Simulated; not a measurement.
The reference is a 12-atom supercell of Rh in the fcc (Cu type) structure (space group Fm-3m, No. 225; a = 3.8000 Å) at its relaxed geometry.

All numbers come from r2SCAN (PAW; 500 eV plane waves; scalar-relativistic without spin-orbit coupling).

One neutral defect a cell, atoms relaxed at fixed cell.

One change was made to it. Results:

The largest displacement of a host atom from its site in the perfect cell comes out as 0.15 Å; the pressure goes from zero to 18.4 GPa.

Task: Which change produced these results?
A) C on a Rh site
B) Bi on a Rh site, symmetric start
C) H interstitial (started 1.90 Å from the nearest host atom), symmetric start
D) Li interstitial (started 1.90 Å from the nearest host atom)

Result: D, Li interstitial (started 1.90 Å from the nearest host atom). For comparison, the pressure in the other runs: H interstitial (started 1.90 Å from the nearest host atom), symmetric start gives 4.3 GPa; C on a Rh site, where the C atom moved far off the site's centre as it relaxed, gives -1.8 GPa; Bi on a Rh site, symmetric start gives 15.0 GPa.

The cell is small, so the values are those of an ordered compound at a high defect concentration; dilute-limit values will differ. Defects with a symmetric start kept the site's symmetry and may sit on a saddle; the others started slightly shaken. All final runs are without spin polarisation. An odd electron count without spin: LiRh12, Rh12H and Rh11C.
